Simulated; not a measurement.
Step 2 of the relaxation of Nb on the Ta site in TaN (P-6m2), charge 0: positions (Å) and forces (eV/Å). All values below come from PBE, PAW (plane waves to 420 eV). 4×4×3 shifted k-points, no spin polarisation. The relaxation began from host sites. No random moves were made, so the site's symmetry is held.

```
96
Lattice="8.8501 0.0000 0.0000 0.0000 10.2192 0.0000 0.0000 0.0000 11.5910" Properties=species:S:1:pos:R:3:forces:R:3 pbc="T T T"
Nb     0.0000    -0.0001     1.4489    0.0000    0.0010    0.0000
Ta     1.4800     2.5511     1.4489   -0.0766    0.0406    0.0000
N      0.0000     3.4032     0.0025    0.0000    0.0155   -0.0222
N      1.4858     0.8580    -0.0039    0.0015    0.0001   -0.0005
Ta     0.0000    -0.0002     4.3351    0.0000    0.0012    0.1747
Ta     1.4755     2.5567     4.3475    0.0001   -0.0507   -0.0192
N      0.0000     3.4032     2.8952    0.0000    0.0155    0.0222
N      1.4858     0.8580     2.9016    0.0015    0.0001    0.0005
Ta     0.0000    -0.0003     7.2444    0.0000    0.0020    0.0000
Ta     1.4752     2.5528     7.2444   -0.0156    0.0354    0.0000
N      0.0000     3.4059     5.7965    0.0000    0.0020   -0.0090
N      1.4726     0.8503     5.7929    0.0176    0.0083    0.0118
Ta     0.0000    -0.0002    10.1537    0.0000    0.0012   -0.1747
Ta     1.4755     2.5567    10.1412    0.0001   -0.0507    0.0192
N      0.0000     3.4059     8.6923    0.0000    0.0020    0.0090
N      1.4726     0.8503     8.6959    0.0176    0.0083   -0.0118
Ta     0.0000     5.1085     1.4489    0.0000   -0.0645    0.0000
Ta     1.4695     7.6620     1.4489    0.0697    0.0413    0.0000
N      0.0000     8.5031    -0.0037    0.0000   -0.0030   -0.0031
N      1.4754     5.9601     0.0001    0.0032    0.0002    0.0056
Ta     0.0000     5.1078     4.3460    0.0000    0.0219    0.0139
Ta     1.4764     7.6629     4.3474   -0.0443    0.0209   -0.0174
N      0.0000     8.5031     2.9015    0.0000   -0.0030    0.0031
N      1.4754     5.9601     2.8977    0.0032    0.0002   -0.0056
Ta     0.0000     5.1091     7.2444    0.0000   -0.0040    0.0000
Ta     1.4733     7.6649     7.2444    0.0342   -0.0020    0.0000
N      0.0000     8.5183     5.7928    0.0000   -0.0195    0.0092
N      1.4746     5.9604     5.7958    0.0022    0.0044    0.0000
Ta     0.0000     5.1078    10.1428    0.0000    0.0219   -0.0139
Ta     1.4764     7.6629    10.1414   -0.0443    0.0209    0.0174
N      0.0000     8.5183     8.6960    0.0000   -0.0195   -0.0092
N      1.4746     5.9604     8.6930    0.0022    0.0044    0.0000
Ta     2.9486     0.0059     1.4489    0.0040   -0.0822    0.0000
Ta     4.4251     2.5544     1.4489    0.0000    0.0386    0.0000
N      2.9506     3.4072    -0.0001   -0.0020    0.0003    0.0003
N      4.4251     0.8516    -0.0003    0.0000   -0.0026    0.0042
Ta     2.9515    -0.0006     4.3477   -0.0437    0.0265   -0.0232
Ta     4.4251     2.5552     4.3470    0.0000    0.0113   -0.0005
N      2.9506     3.4072     2.8978   -0.0020    0.0003   -0.0003
N      4.4251     0.8516     2.8980    0.0000   -0.0026   -0.0042
Ta     2.9481     0.0008     7.2444    0.0350   -0.0231    0.0000
Ta     4.4251     2.5553     7.2444    0.0000   -0.0100    0.0000
N      2.9503     3.4069     5.7962    0.0002   -0.0041   -0.0033
N      4.4251     0.8521     5.7967    0.0000   -0.0003   -0.0067
Ta     2.9515    -0.0006    10.1411   -0.0437    0.0265    0.0232
Ta     4.4251     2.5552    10.1418    0.0000    0.0113    0.0005
N      2.9503     3.4069     8.6926    0.0002   -0.0041    0.0033
N      4.4251     0.8521     8.6921    0.0000   -0.0003    0.0067
Ta     2.9510     5.1099     1.4489   -0.0106    0.0008    0.0000
Ta     4.4251     7.6661     1.4489    0.0000    0.0253    0.0000
N      2.9476     8.5175     0.0024    0.0148   -0.0056   -0.0157
N      4.4251     5.9622     0.0001    0.0000   -0.0012    0.0108
Ta     2.9505     5.1100     4.3468   -0.0011    0.0034   -0.0052
Ta     4.4251     7.6661     4.3454    0.0000   -0.0334    0.0216
N      2.9476     8.5175     2.8953    0.0148   -0.0056    0.0157
N      4.4251     5.9622     2.8976    0.0000   -0.0012   -0.0108
Ta     2.9504     5.1103     7.2444   -0.0160   -0.0098    0.0000
Ta     4.4251     7.6648     7.2444    0.0000    0.0120    0.0000
N      2.9501     8.5158     5.7963   -0.0001    0.0024   -0.0058
N      4.4251     5.9625     5.7952    0.0000   -0.0053    0.0090
Ta     2.9505     5.1100    10.1420   -0.0011    0.0034    0.0052
Ta     4.4251     7.6661    10.1434    0.0000   -0.0334   -0.0216
N      2.9501     8.5158     8.6925   -0.0001    0.0024    0.0058
N      4.4251     5.9625     8.6936    0.0000   -0.0053   -0.0090
Ta     5.9015     0.0059     1.4489   -0.0040   -0.0822    0.0000
Ta     7.3701     2.5511     1.4489    0.0766    0.0406    0.0000
N      5.8995     3.4072    -0.0001    0.0020    0.0003    0.0003
N      7.3643     0.8580    -0.0039   -0.0015    0.0001   -0.0005
Ta     5.8986    -0.0006     4.3477    0.0437    0.0265   -0.0232
Ta     7.3746     2.5567     4.3475   -0.0001   -0.0507   -0.0192
N      5.8995     3.4072     2.8978    0.0020    0.0003   -0.0003
N      7.3643     0.8580     2.9016   -0.0015    0.0001    0.0005
Ta     5.9020     0.0008     7.2444   -0.0350   -0.0231    0.0000
Ta     7.3749     2.5528     7.2444    0.0156    0.0354    0.0000
N      5.8998     3.4069     5.7962   -0.0002   -0.0041   -0.0033
N      7.3775     0.8503     5.7929   -0.0176    0.0083    0.0118
Ta     5.8986    -0.0006    10.1411    0.0437    0.0265    0.0232
Ta     7.3746     2.5567    10.1412   -0.0001   -0.0507    0.0192
N      5.8998     3.4069     8.6926   -0.0002   -0.0041    0.0033
N      7.3775     0.8503     8.6959   -0.0176    0.0083   -0.0118
Ta     5.8992     5.1099     1.4489    0.0106    0.0008    0.0000
Ta     7.3806     7.6620     1.4489   -0.0697    0.0413    0.0000
N      5.9025     8.5175     0.0024   -0.0148   -0.0056   -0.0157
N      7.3747     5.9601     0.0001   -0.0032    0.0002    0.0056
Ta     5.8996     5.1100     4.3468    0.0011    0.0034   -0.0052
Ta     7.3737     7.6629     4.3474    0.0443    0.0209   -0.0174
N      5.9025     8.5175     2.8953   -0.0148   -0.0056    0.0157
N      7.3747     5.9601     2.8977   -0.0032    0.0002   -0.0056
Ta     5.8997     5.1103     7.2444    0.0160   -0.0098    0.0000
Ta     7.3768     7.6649     7.2444   -0.0342   -0.0020    0.0000
N      5.9001     8.5158     5.7963    0.0001    0.0024   -0.0058
N      7.3755     5.9604     5.7958   -0.0022    0.0044    0.0000
Ta     5.8996     5.1100    10.1420    0.0011    0.0034    0.0052
Ta     7.3737     7.6629    10.1414    0.0443    0.0209    0.0174
N      5.9001     8.5158     8.6925    0.0001    0.0024    0.0058
N      7.3755     5.9604     8.6930   -0.0022    0.0044    0.0000
```

The cell's energy here lies 0.003 eV above the relaxed end, reached after 4 steps.
